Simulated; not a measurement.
Stackings of Al-slab on ZrS2

Shifts are of the upper layer in fractions of its own cell; each row is held in its registry by symmetry or ends near it. The vacuum step is the top level less the bottom one. Sheets (ZrS2 octahedral (1T); the planes next to the gap being S below and Al above; layers strained to one cell). The Al lattice is also twisted against ZrS2, by 139.11°, 160.89°, −40.89° and −19.11° in the order of the rows, so the rows differ in twist as well as in shift. The second and third rows are mirror images of each other, though, and so are one and the same interface computed twice.

Computed with PBE+D3(BJ) (plane waves to 420 eV, PAW). Scalar-relativistic, without spin–orbit coupling. A dipole correction is on.

```csv
registry and contact,space group,spacing (Å),energy over the lowest (meV/Å²),vacuum step (eV)
"antiparallel, no shift, started at 2.9 Å",P3,2.38,0.0,-1.32
"antiparallel, shifted by (2/3,1/3), started at 2.9 Å",P3,2.34,1.4,-1.34
"parallel, shifted by (1/3,2/3), started at 2.9 Å",P3,2.34,1.4,-1.34
"parallel, shifted by (2/3,1/3), started at 2.9 Å",P3,2.32,?,-1.35
```

Task: Some entries are withheld; supply them.

Result: 
- parallel, shifted by (2/3,1/3), started at 2.9 Å, energy over the lowest (meV/Å²): 1.1
